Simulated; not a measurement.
A 33-atom cell of S interstitial in fcc Pd, charge 0, off equilibrium (a step of a relaxation). All values below come from PBE, PAW (plane waves to 420 eV). 6×6×6 shifted k-points, no spin polarisation. The relaxation began from host sites. No random moves were made, so the site's symmetry is held. Other starts of this defect can end lower.

```
33
Lattice="7.887 0.000 0.000 0.000 7.887 0.000 0.000 0.000 7.887" Properties=species:S:1:pos:R:3 pbc="T T T"
Pd     0.000     0.000     0.000
Pd     0.000     1.972     1.972
Pd     1.972     0.000     1.972
Pd     1.972     1.972     0.000
Pd     0.000     0.000     3.944
Pd     0.000     1.972     5.915
Pd     1.972     0.000     5.915
Pd     1.972     1.972     3.944
Pd     0.000     3.944     0.000
Pd     0.000     5.915     1.972
Pd     1.972     3.944     1.972
Pd     1.972     5.915     0.000
Pd     0.000     3.944     3.944
Pd     0.000     5.915     5.915
Pd     1.972     3.944     5.915
Pd     1.972     5.915     3.944
Pd     3.944     0.000     0.000
Pd     3.944     1.972     1.972
Pd     5.915     0.000     1.972
Pd     5.915     1.972     0.000
Pd     3.944     0.000     3.944
Pd     3.944     1.972     5.915
Pd     5.915     0.000     5.915
Pd     5.915     1.972     3.944
Pd     3.944     3.944     0.000
Pd     3.944     5.915     1.972
Pd     5.915     3.944     1.972
Pd     5.915     5.915     0.000
Pd     3.944     3.944     3.944
Pd     3.944     5.915     5.915
Pd     5.915     3.944     5.915
Pd     5.915     5.915     3.944
S      0.000     0.000     1.972
```

Task: Which atoms (counted from 1) feel the largest forces, and how much energy is released by the end of this relaxation?

Result: 
| atom | Fx | Fy | Fz | size (eV/Å) |
|---|---|---|---|---|
| Pd1 | 0.00 | 0.00 | -5.75 | 5.75 |
| Pd2 | 0.00 | 5.75 | 0.00 | 5.75 |
| Pd3 | 5.75 | 0.00 | 0.00 | 5.75 |
| Pd5 | 0.00 | 0.00 | 5.75 | 5.75 |
| Pd10 | 0.00 | -5.75 | 0.00 | 5.75 |
| Pd19 | -5.75 | 0.00 | 0.00 | 5.75 |
Relaxation lowers the energy by 2.94 eV.
